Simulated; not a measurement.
Take KNbO3 in the cubic perovskite structure (space group Pm-3m, No. 221; a = 3.986 Å) as the base. Axes: x, y, z lie along the cube axes.

Calculations: plane-wave PAW DFT at the PBEsol level (unnamed code 420 eV), without spin-orbit coupling.

One thing is altered: the cell is stretched by 4.33 % along y with no lateral relaxation; the atoms relax in the strained cell.

Task: Predict the stress tensor and what it implies for the stiffness.

Result: Stress of the strained cell less that of the base (GPa, compression positive):
```
  -2.97    0.00    0.00
   0.00  -14.41    0.00
   0.00    0.00   -2.97
```

Then −Δσ_ii/ε with ε = 0.0433 gives secant stiffness values (nonlinear terms included at this strain): C22 ≈ 333 GPa, C12 ≈ 69 GPa and C23 ≈ 69 GPa.

As a check, the harmonic strain energy −½ V₀ Δσ:ε is 25 meV/atom; the computed energy rise is 27 meV/atom.

Whether these cells are dynamically stable was not tested. Many cubic perovskites are stable only at high temperature; tilts and polar distortions were not tested. This is not the structure that KNbO3 has at room temperature and ambient pressure.
